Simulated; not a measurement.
**FeTeAs: pressure series**

The parent structure is FeTeAs (space group P2_1/c, No. 14; a = 6.142 Å, b = 6.036 Å, c = 6.185 Å, α = γ = 90.00°, β = 114.59°; non-magnetic; a cell from a computed database, its experimental status unchecked).

Cell and atoms are relaxed at each pressure.

Computed with PBEsol, PAW, 420 eV (spin-orbit coupling left out), earlier PAW set.

```json
[
 {"case": "base", "density": "8.23 g/cm³", "band gap": "0.63 eV", "smallest direct gap": "0.78 eV"},
 {"case": "pressure 0.9 GPa", "density": "8.29 g/cm³", "band gap": "0.64 eV", "smallest direct gap": "0.79 eV"},
 {"case": "pressure 2.1 GPa", "density": "8.36 g/cm³", "band gap": "0.66 eV", "smallest direct gap": "0.81 eV"},
 {"case": "pressure 4.5 GPa", "density": "8.50 g/cm³", "band gap": "0.70 eV", "smallest direct gap": "0.84 eV"},
 {"case": "pressure 9 GPa", "density": "8.74 g/cm³", "band gap": "0.76 eV", "smallest direct gap": "0.88 eV"},
 {"case": "pressure 15 GPa", "density": "9.03 g/cm³", "band gap": "0.84 eV", "smallest direct gap": "0.94 eV"}
]
```

Spin-orbit coupling, missing from the scalar runs, can matter with Te. Load acts through the strain it causes; cell and atoms are relaxed under it. Stability against distortions was not tested. No other phases were tried under pressure. Starting moments died away, wholly or in part, for the base; another magnetic solution may exist. The final runs are not spin-polarised.
